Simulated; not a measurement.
## Report: wurtzite MgTe (P6_3mc), hydrostatic pressure

Cell and atoms are relaxed with PBEsol to each stress (compression positive); bands and masses by PBEsol with spin-orbit coupling, rigid bands (plane waves, PAW).

```xyz
4
Lattice="4.5610 0.0000 0.0000 -2.2805 3.9499 0.0000 0.0000 0.0000 7.4110" Properties=species:S:1:pos:R:3 pbc="T T T"
Mg     0.0000     2.6333     7.3857
Mg     2.2805     1.3166     3.6802
Te     0.0000     2.6333     2.7674
Te     2.2805     1.3166     6.4729
```

```tsv
stress (GPa)	ln(V/V₀) (%)	gap (eV)	mean mₑ*
-2.00	6.32	1.861	0.168
0	0	2.128	0.173
2.00	-4.98	2.347	0.177
5.00	-11.00	2.623	0.28
10.00	-18.78	2.631	0.37
```

 Masses are conductivity masses at 300 K in electron masses, harmonic means over x, y and z.

Q: Estimate the bulk modulus from the two loads next to zero.

A: B ≈ −Δp/Δln V = 4.00 GPa/11.30 % = 35 GPa (PBEsol), a mean over this interval.

Q: How fast does the gap move on either side of zero load?

A: Under tension, (1.861 − 2.128) eV over -2.00 GPa = 134 meV/GPa, or about -4.2 eV per unit ln V; under compression, (2.347 − 2.128) eV over 2.00 GPa = 109 meV/GPa, or about -4.4 eV per unit ln V. The two slopes part by 25 meV/GPa; gaps are resolved to about 0.01 eV, which allows 10 meV/GPa, so they differ.

Masses are those of dilute carriers in rigid bands with one relaxation time, without polarons. Third decimals of gaps are kept for the arithmetic. Every relaxation keeps the wurtzite phase (space group P6_3mc under this load), so a transition, a distortion that breaks the symmetry or fracture can't show.
